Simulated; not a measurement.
Electron-phonon data for Li (P6_3/mmc)

Data:

```
CELL_PARAMETERS angstrom
      3.07330     0.00000     0.00000
     -1.53665     2.66155     0.00000
      0.00000     0.00000     4.93644
ATOMIC_POSITIONS crystal
  Li 0.33333 0.66667 0.25000
  Li 0.66667 0.33333 0.75000
```

Level of theory: PBE, DFPT electron-phonon coupling, linearised Boltzmann equation (plane waves, PAW, scalar-relativistic). Condition of this run: functional PBE. Cell: relaxed with this functional, without spin-orbit coupling.

resistivity at 300 K: 10.1 (x), 10.1 (y), 9.0 (z) μΩ·cm
electron mean free path at 300 K (weighted by the current that each state carries): 10.7 (x), 10.7 (y), 11.0 (z) nm
resistivity times mean free path for one path shared by all states (from the Fermi surface's area): 10.1 (x), 10.1 (y), 9.3 (z) ×10⁻¹⁶ Ω·m²
electron-phonon coupling λ: 0.35
transport coupling λ_tr: 0.37
logarithmic mean phonon energy: 21 meV
density of states at the Fermi level: 0.49 states/(eV·spin·cell)
Drude plasma energy: 6.3 (x), 6.3 (y), 6.7 (z) eV

A metal at this level (no band gap). Only scattering by harmonic phonons is included (no impurities, grain boundaries, electron-electron scattering or thermal expansion). Spin-orbit coupling is left out. Halving the electron mesh (32x32x16) moves the resistivity by up to 2 % at 300 K, the mean free path by up to 7 %, the coupling by up to 1 %. Smearing 0.20 eV; phonons on a 5x5x3 q mesh, which this run doesn't test and which matters most at low temperature.

Li (P6_3/mmc) is not the form stable at room temperature and pressure; it is a metastable, high-pressure, high- or low-temperature or hypothetical form.
